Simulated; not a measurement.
Structure of amorphous Si$_{64}$N$_{80}$ (periodic cell): The frame is taken from the quench, at a set temperature of 300 K (mean kinetic temperature of the stretch 353 K), run with the CHGNet potential and a short-range wall. N atoms were pushed apart under 1.9 Å during the dynamics, to hinder bonds among them. The volume is set by the preparation, not predicted. It is a model cell: composition and starting density were chosen by hand, and all elements were melted together. Formal charges leave 16 electrons over. Levels lie close to the Fermi energy in this frame, and no moments were tried. The stretch lasted under a few ps.

```xyz
144
Lattice="11.7948 0.0000 0.0000 0.0000 11.7948 0.0000 0.0000 0.0000 11.7948" Properties=species:S:1:pos:R:3 pbc="T T T"
Si     5.5126     2.3110    10.0657
Si     2.8526     3.4119    10.0493
Si    11.6590     6.8628     4.5500
Si     7.7072     4.3187     9.6414
Si     2.3881     4.0635     1.7661
Si     6.3273     1.8336     1.3795
Si     4.6158     2.8659     3.7148
Si     0.4997     2.4023     8.8418
Si     9.3749    10.6387     6.8737
Si     5.8434    11.1972     9.5018
Si     5.6709     6.3417    10.9697
Si    10.1245     4.6609     8.3257
Si     7.6032     7.7221     6.0458
Si     6.8007     2.9394     6.7854
Si     4.5175     8.9846     2.2164
Si     4.9862    11.7607     3.3078
Si     1.0422    10.8933    11.4131
Si     4.2260    10.4520     0.2446
Si     8.0487    11.6757    11.4086
Si    10.6295    11.5998     9.4269
Si     7.4369     1.2062     8.5199
Si     3.2360     0.8782     5.3526
Si     8.6964     1.7982     5.7134
Si     6.9947     7.2356     1.6885
Si     1.6783    11.4228     4.1972
Si     3.1249     7.3355     8.5416
Si     2.0638     8.4131     3.8629
Si     3.0092     0.3745     9.9480
Si    11.4537     0.8092     6.4481
Si     7.4687     3.3246     3.6679
Si     1.4271     1.0221     1.5863
Si    10.4745     0.7725     0.5907
Si    10.9229    11.2840     3.1840
Si     0.0991     7.6358     9.8686
Si     1.3719     9.8059     8.9146
Si     5.8192     5.2026     5.3699
Si     9.4748     6.9112     2.2312
Si     8.2346     0.5390     2.7249
Si     7.3342    10.2217     4.7617
Si     5.5814     8.9199     7.2153
Si     1.2811     5.0442     8.0007
Si    11.4192     3.4062     1.5939
Si     0.3098     9.5648     6.0373
Si    10.3330     3.3766     4.7617
Si     7.0309     9.0412    11.1539
Si     8.7931     9.7863     1.8617
Si     2.6183     5.8291    10.8438
Si     2.1316     8.3030     0.7219
Si     4.9480     4.7809     8.3417
Si     5.5856    11.6716     6.5736
Si     3.1532    10.2224     7.3848
Si    11.6062     8.8299     1.4668
Si     8.9102     5.8003     4.9523
Si    10.1274     3.7560    11.2301
Si     1.9644     2.9562     5.8247
Si     4.6307     3.9592     0.6834
Si     2.7133     5.8985     5.5391
Si     0.5195     4.8555     3.8705
Si    10.6359     7.1124     7.1869
Si     9.5027     8.9643     9.4308
Si     5.0083     7.6675     4.3281
Si     0.3860     6.0735     0.9966
Si     7.4984     6.8233     8.8592
Si     7.4867     4.6055     0.8964
N     10.4982     9.9259     2.1916
N      0.6870     0.2476     2.9664
N      8.8321     4.1544     4.5314
N      5.0005    10.6620     1.9266
N     11.4781     0.9421     8.2150
N     11.2499     3.5493     3.3569
N     10.8411     3.6195     9.5779
N      8.3926     9.5056     5.9153
N      1.9124     1.9630     9.8724
N      1.3557     5.3154     2.2374
N     11.3357     5.5975     7.5340
N      6.3274     5.5767     9.4338
N     11.4480     8.0123     5.9562
N      9.6965     0.2288    10.9586
N      3.8451    11.5724     6.5243
N      3.7145     8.8560     0.6695
N      5.5479     7.5668     2.6951
N      5.2436     2.3855     0.0818
N     10.5936     7.9430     8.7072
N      8.0054     5.8167     1.9858
N     10.4273     2.4838     0.5529
N      8.2451     9.9844     0.1712
N      7.3148     0.0895     9.8401
N      1.7108     7.0062     4.6575
N      4.4354     3.5097     9.3921
N      5.4324     1.5339     2.9042
N      1.5098     9.8732     7.1453
N      5.8580     5.1545     0.3974
N      1.2965     9.8004     4.5928
N      3.0814     4.2645     0.0091
N      9.9665     6.5382     3.7599
N      3.3414     0.0181     3.8455
N      3.7064     2.4790     5.1397
N      2.8572    10.7199     9.0280
N     11.2347     4.7437     0.4243
N      7.4142     0.6406     1.0255
N      4.0325     6.6823    10.2473
N      6.7149     7.6415     7.6153
N      5.9403     3.9075     4.2616
N      9.1532     6.7650     6.3742
N      1.3800     3.3787     7.4805
N      6.0642     1.4957     7.3359
N      9.6295    10.4575     8.5365
N      1.6526     6.7445     0.0366
N      1.6932     8.0325     9.2698
N      2.4873     6.1231     7.3504
N      1.3143     2.7243     1.5957
N      0.8073     9.3513     0.1591
N      7.9984    10.6589     3.1578
N      8.5549     0.4713     7.0484
N      0.2419    10.7104     9.8561
N      8.0237     1.6967     4.0380
N      8.3641     8.1872     2.1768
N      8.6564     5.4234     8.7721
N      6.0662    11.3678     4.8805
N      8.4183     4.3260    11.2741
N      1.8886     4.8450     9.6543
N      4.0271     3.8539     2.3417
N      5.5842    10.1433    10.8501
N      5.8304     4.5063     6.9214
N      4.4247     6.1827     5.1259
N      3.9149     8.5437     7.4223
N      7.1605     2.7460     9.3559
N      8.0178     8.2307     9.7728
N      6.5776     7.4715    11.7490
N     10.9403    10.8985     6.0986
N     10.8361     7.2895     1.2215
N      2.8147    11.4434    11.5202
N      1.4136     1.0684     5.5146
N      7.2253     6.2496     5.0121
N      7.2841     3.2376     1.9208
N     10.4397     1.9234     5.5731
N      1.8386     4.4995     5.0643
N      1.3816     8.3475     2.3331
N      5.9477    10.5623     7.8598
N      9.8502     0.6865     2.2948
N      4.6727     0.8007     9.6788
N      3.7213     8.7588     3.7593
N      0.2878     0.2534     0.4755
N      6.0427     8.7552     5.3350
```

Calculation: PBE, scalar-relativistic without spin-orbit coupling (plane waves to 420 eV, PAW). Sampling: the zone centre alone; Fermi-Dirac width 0.02 eV; no spin polarisation. One k-point is coarse where levels lie close to the Fermi energy, as here: forces can move by some tenths of an eV/Å on a denser mesh.

Problem. What static pressure (without the ions' kinetic part) does the frame have on this sampling and cutoff?

Solution. 0.86 GPa

Problem. Give the forces on the atoms.

Solution. 
```json
[
 {"atom": "Si1", "Fx": "-1.28", "Fy": "-0.13", "Fz": "1.04"},
 {"atom": "Si2", "Fx": "-0.94", "Fy": "1.24", "Fz": "0.56"},
 {"atom": "Si3", "Fx": "-0.70", "Fy": "-0.71", "Fz": "0.34"},
 {"atom": "Si4", "Fx": "-0.45", "Fy": "1.50", "Fz": "2.13"},
 {"atom": "Si5", "Fx": "-0.42", "Fy": "-1.20", "Fz": "-1.03"},
 {"atom": "Si6", "Fx": "-1.17", "Fy": "2.57", "Fz": "-0.21"},
 {"atom": "Si7", "Fx": "1.44", "Fy": "2.30", "Fz": "-0.95"},
 {"atom": "Si8", "Fx": "-0.57", "Fy": "0.35", "Fz": "-0.47"},
 {"atom": "Si9", "Fx": "-1.23", "Fy": "1.67", "Fz": "-0.85"},
 {"atom": "Si10", "Fx": "-3.24", "Fy": "-0.35", "Fz": "0.28"},
 {"atom": "Si11", "Fx": "-2.88", "Fy": "-1.58", "Fz": "-2.11"},
 {"atom": "Si12", "Fx": "0.22", "Fy": "-1.62", "Fz": "-1.25"},
 {"atom": "Si13", "Fx": "0.22", "Fy": "-0.56", "Fz": "0.54"},
 {"atom": "Si14", "Fx": "1.11", "Fy": "1.07", "Fz": "-1.45"},
 {"atom": "Si15", "Fx": "0.24", "Fy": "-1.31", "Fz": "1.75"},
 {"atom": "Si16", "Fx": "-0.31", "Fy": "-2.12", "Fz": "0.85"},
 {"atom": "Si17", "Fx": "0.55", "Fy": "-0.43", "Fz": "-0.62"},
 {"atom": "Si18", "Fx": "0.60", "Fy": "0.46", "Fz": "-0.42"},
 {"atom": "Si19", "Fx": "1.05", "Fy": "-0.92", "Fz": "-0.36"},
 {"atom": "Si20", "Fx": "-0.88", "Fy": "-0.79", "Fz": "-0.47"},
 {"atom": "Si21", "Fx": "2.52", "Fy": "0.24", "Fz": "-3.76"},
 {"atom": "Si22", "Fx": "0.41", "Fy": "-1.32", "Fz": "0.95"},
 {"atom": "Si23", "Fx": "-2.52", "Fy": "-1.85", "Fz": "2.10"},
 {"atom": "Si24", "Fx": "-0.35", "Fy": "-0.30", "Fz": "1.37"},
 {"atom": "Si25", "Fx": "-1.03", "Fy": "-0.50", "Fz": "-2.31"},
 {"atom": "Si26", "Fx": "1.37", "Fy": "-1.24", "Fz": "-1.24"},
 {"atom": "Si27", "Fx": "0.53", "Fy": "0.97", "Fz": "0.14"},
 {"atom": "Si28", "Fx": "0.57", "Fy": "0.91", "Fz": "-0.55"},
 {"atom": "Si29", "Fx": "-0.06", "Fy": "-1.23", "Fz": "-0.51"},
 {"atom": "Si30", "Fx": "0.93", "Fy": "0.30", "Fz": "0.17"},
 {"atom": "Si31", "Fx": "0.65", "Fy": "-0.31", "Fz": "0.28"},
 {"atom": "Si32", "Fx": "-0.35", "Fy": "1.64", "Fz": "1.04"},
 {"atom": "Si33", "Fx": "-0.89", "Fy": "1.70", "Fz": "-0.12"},
 {"atom": "Si34", "Fx": "-2.08", "Fy": "-1.63", "Fz": "1.91"},
 {"atom": "Si35", "Fx": "0.12", "Fy": "-0.53", "Fz": "-0.76"},
 {"atom": "Si36", "Fx": "1.40", "Fy": "1.23", "Fz": "-0.53"},
 {"atom": "Si37", "Fx": "-0.75", "Fy": "-1.05", "Fz": "-0.37"},
 {"atom": "Si38", "Fx": "0.48", "Fy": "0.44", "Fz": "0.27"},
 {"atom": "Si39", "Fx": "-0.95", "Fy": "-1.12", "Fz": "-0.95"},
 {"atom": "Si40", "Fx": "1.44", "Fy": "-1.65", "Fz": "-0.56"},
 {"atom": "Si41", "Fx": "-0.51", "Fy": "1.71", "Fz": "-0.68"},
 {"atom": "Si42", "Fx": "1.33", "Fy": "0.11", "Fz": "0.44"},
 {"atom": "Si43", "Fx": "0.07", "Fy": "0.39", "Fz": "-1.94"},
 {"atom": "Si44", "Fx": "2.67", "Fy": "3.58", "Fz": "0.03"},
 {"atom": "Si45", "Fx": "0.95", "Fy": "-1.15", "Fz": "-1.32"},
 {"atom": "Si46", "Fx": "-0.46", "Fy": "-1.39", "Fz": "0.15"},
 {"atom": "Si47", "Fx": "1.66", "Fy": "-0.03", "Fz": "0.44"},
 {"atom": "Si48", "Fx": "-1.88", "Fy": "-0.44", "Fz": "0.63"},
 {"atom": "Si49", "Fx": "-1.04", "Fy": "3.90", "Fz": "-0.09"},
 {"atom": "Si50", "Fx": "0.41", "Fy": "2.45", "Fz": "-0.26"},
 {"atom": "Si51", "Fx": "0.46", "Fy": "0.22", "Fz": "-0.29"},
 {"atom": "Si52", "Fx": "0.38", "Fy": "-0.53", "Fz": "1.39"},
 {"atom": "Si53", "Fx": "0.03", "Fy": "0.89", "Fz": "-0.39"},
 {"atom": "Si54", "Fx": "1.21", "Fy": "1.17", "Fz": "0.26"},
 {"atom": "Si55", "Fx": "-0.35", "Fy": "0.92", "Fz": "-0.02"},
 {"atom": "Si56", "Fx": "2.05", "Fy": "-0.90", "Fz": "0.65"},
 {"atom": "Si57", "Fx": "-0.16", "Fy": "2.53", "Fz": "1.01"},
 {"atom": "Si58", "Fx": "-0.13", "Fy": "0.28", "Fz": "0.34"},
 {"atom": "Si59", "Fx": "-0.44", "Fy": "1.29", "Fz": "-0.91"},
 {"atom": "Si60", "Fx": "1.32", "Fy": "1.23", "Fz": "1.98"},
 {"atom": "Si61", "Fx": "-0.45", "Fy": "0.35", "Fz": "0.48"},
 {"atom": "Si62", "Fx": "-2.34", "Fy": "-0.15", "Fz": "-0.27"},
 {"atom": "Si63", "Fx": "0.79", "Fy": "-0.41", "Fz": "-0.23"},
 {"atom": "Si64", "Fx": "0.15", "Fy": "-0.09", "Fz": "0.89"},
 {"atom": "N65", "Fx": "0.67", "Fy": "-1.08", "Fz": "-1.11"},
 {"atom": "N66", "Fx": "0.77", "Fy": "-0.99", "Fz": "0.91"},
 {"atom": "N67", "Fx": "-1.88", "Fy": "-1.84", "Fz": "-0.55"},
 {"atom": "N68", "Fx": "-0.48", "Fy": "-0.55", "Fz": "-0.57"},
 {"atom": "N69", "Fx": "0.21", "Fy": "1.61", "Fz": "0.38"},
 {"atom": "N70", "Fx": "0.91", "Fy": "0.11", "Fz": "-2.33"},
 {"atom": "N71", "Fx": "0.46", "Fy": "-1.02", "Fz": "-0.21"},
 {"atom": "N72", "Fx": "-0.04", "Fy": "0.23", "Fz": "0.42"},
 {"atom": "N73", "Fx": "0.79", "Fy": "-1.00", "Fz": "-0.18"},
 {"atom": "N74", "Fx": "-0.37", "Fy": "-0.48", "Fz": "1.24"},
 {"atom": "N75", "Fx": "2.56", "Fy": "-1.28", "Fz": "1.68"},
 {"atom": "N76", "Fx": "0.95", "Fy": "-0.27", "Fz": "2.16"},
 {"atom": "N77", "Fx": "-0.29", "Fy": "-0.66", "Fz": "-0.46"},
 {"atom": "N78", "Fx": "0.78", "Fy": "0.33", "Fz": "-1.08"},
 {"atom": "N79", "Fx": "0.00", "Fy": "0.16", "Fz": "0.24"},
 {"atom": "N80", "Fx": "0.12", "Fy": "-0.02", "Fz": "0.55"},
 {"atom": "N81", "Fx": "1.51", "Fy": "1.00", "Fz": "-2.51"},
 {"atom": "N82", "Fx": "0.88", "Fy": "0.53", "Fz": "0.10"},
 {"atom": "N83", "Fx": "0.68", "Fy": "-1.14", "Fz": "-3.12"},
 {"atom": "N84", "Fx": "0.51", "Fy": "0.53", "Fz": "-1.36"},
 {"atom": "N85", "Fx": "-0.50", "Fy": "-0.59", "Fz": "-0.58"},
 {"atom": "N86", "Fx": "-1.28", "Fy": "0.87", "Fz": "0.34"},
 {"atom": "N87", "Fx": "0.72", "Fy": "0.91", "Fz": "0.24"},
 {"atom": "N88", "Fx": "1.12", "Fy": "0.24", "Fz": "1.03"},
 {"atom": "N89", "Fx": "-0.02", "Fy": "-1.47", "Fz": "1.15"},
 {"atom": "N90", "Fx": "-0.27", "Fy": "0.16", "Fz": "-1.04"},
 {"atom": "N91", "Fx": "-0.68", "Fy": "0.33", "Fz": "2.35"},
 {"atom": "N92", "Fx": "-1.07", "Fy": "-1.48", "Fz": "0.11"},
 {"atom": "N93", "Fx": "-0.70", "Fy": "1.11", "Fz": "0.50"},
 {"atom": "N94", "Fx": "-0.52", "Fy": "0.65", "Fz": "-1.41"},
 {"atom": "N95", "Fx": "0.74", "Fy": "0.60", "Fz": "1.87"},
 {"atom": "N96", "Fx": "-0.79", "Fy": "0.50", "Fz": "1.28"},
 {"atom": "N97", "Fx": "-1.48", "Fy": "0.04", "Fz": "0.92"},
 {"atom": "N98", "Fx": "0.23", "Fy": "0.14", "Fz": "-0.23"},
 {"atom": "N99", "Fx": "0.16", "Fy": "-0.19", "Fz": "0.88"},
 {"atom": "N100", "Fx": "0.46", "Fy": "-0.19", "Fz": "0.46"},
 {"atom": "N101", "Fx": "-0.86", "Fy": "0.11", "Fz": "0.42"},
 {"atom": "N102", "Fx": "-0.46", "Fy": "0.81", "Fz": "-2.30"},
 {"atom": "N103", "Fx": "0.04", "Fy": "-1.38", "Fz": "-0.32"},
 {"atom": "N104", "Fx": "-0.58", "Fy": "0.43", "Fz": "0.74"},
 {"atom": "N105", "Fx": "-0.76", "Fy": "-2.09", "Fz": "0.07"},
 {"atom": "N106", "Fx": "-0.32", "Fy": "-2.55", "Fz": "0.36"},
 {"atom": "N107", "Fx": "0.20", "Fy": "0.00", "Fz": "1.05"},
 {"atom": "N108", "Fx": "0.74", "Fy": "1.20", "Fz": "0.98"},
 {"atom": "N109", "Fx": "0.47", "Fy": "2.31", "Fz": "-0.76"},
 {"atom": "N110", "Fx": "-1.13", "Fy": "-0.45", "Fz": "-1.12"},
 {"atom": "N111", "Fx": "-0.50", "Fy": "0.66", "Fz": "-0.14"},
 {"atom": "N112", "Fx": "1.38", "Fy": "-1.61", "Fz": "0.51"},
 {"atom": "N113", "Fx": "-0.66", "Fy": "0.40", "Fz": "0.82"},
 {"atom": "N114", "Fx": "-0.08", "Fy": "0.25", "Fz": "-0.95"},
 {"atom": "N115", "Fx": "1.48", "Fy": "0.11", "Fz": "0.28"},
 {"atom": "N116", "Fx": "-0.01", "Fy": "-0.39", "Fz": "0.03"},
 {"atom": "N117", "Fx": "-1.02", "Fy": "1.05", "Fz": "-0.67"},
 {"atom": "N118", "Fx": "0.52", "Fy": "0.85", "Fz": "-0.27"},
 {"atom": "N119", "Fx": "-1.05", "Fy": "1.05", "Fz": "0.26"},
 {"atom": "N120", "Fx": "0.86", "Fy": "-0.69", "Fz": "-1.27"},
 {"atom": "N121", "Fx": "-0.43", "Fy": "-0.78", "Fz": "-0.57"},
 {"atom": "N122", "Fx": "-1.34", "Fy": "-0.77", "Fz": "0.08"},
 {"atom": "N123", "Fx": "0.00", "Fy": "-0.55", "Fz": "0.20"},
 {"atom": "N124", "Fx": "1.78", "Fy": "-3.21", "Fz": "0.06"},
 {"atom": "N125", "Fx": "-0.51", "Fy": "0.95", "Fz": "-0.33"},
 {"atom": "N126", "Fx": "0.27", "Fy": "1.49", "Fz": "0.97"},
 {"atom": "N127", "Fx": "-1.78", "Fy": "-1.07", "Fz": "0.66"},
 {"atom": "N128", "Fx": "-1.92", "Fy": "0.53", "Fz": "1.21"},
 {"atom": "N129", "Fx": "0.59", "Fy": "2.92", "Fz": "2.12"},
 {"atom": "N130", "Fx": "0.25", "Fy": "0.92", "Fz": "0.75"},
 {"atom": "N131", "Fx": "1.49", "Fy": "-0.39", "Fz": "0.27"},
 {"atom": "N132", "Fx": "-0.02", "Fy": "-0.89", "Fz": "0.16"},
 {"atom": "N133", "Fx": "0.05", "Fy": "0.62", "Fz": "1.46"},
 {"atom": "N134", "Fx": "-1.70", "Fy": "0.85", "Fz": "0.26"},
 {"atom": "N135", "Fx": "-0.64", "Fy": "-0.47", "Fz": "-0.24"},
 {"atom": "N136", "Fx": "-0.51", "Fy": "-1.82", "Fz": "0.87"},
 {"atom": "N137", "Fx": "0.38", "Fy": "-1.74", "Fz": "-0.65"},
 {"atom": "N138", "Fx": "-1.20", "Fy": "0.37", "Fz": "-2.40"},
 {"atom": "N139", "Fx": "-0.51", "Fy": "-1.47", "Fz": "-0.58"},
 {"atom": "N140", "Fx": "1.75", "Fy": "-1.62", "Fz": "-1.60"},
 {"atom": "N141", "Fx": "1.16", "Fy": "-0.92", "Fz": "0.16"},
 {"atom": "N142", "Fx": "0.58", "Fy": "-0.28", "Fz": "-0.28"},
 {"atom": "N143", "Fx": "-0.52", "Fy": "2.04", "Fz": "0.44"},
 {"atom": "N144", "Fx": "1.16", "Fy": "-0.71", "Fz": "1.06"}
]
```
(forces in eV/Å)
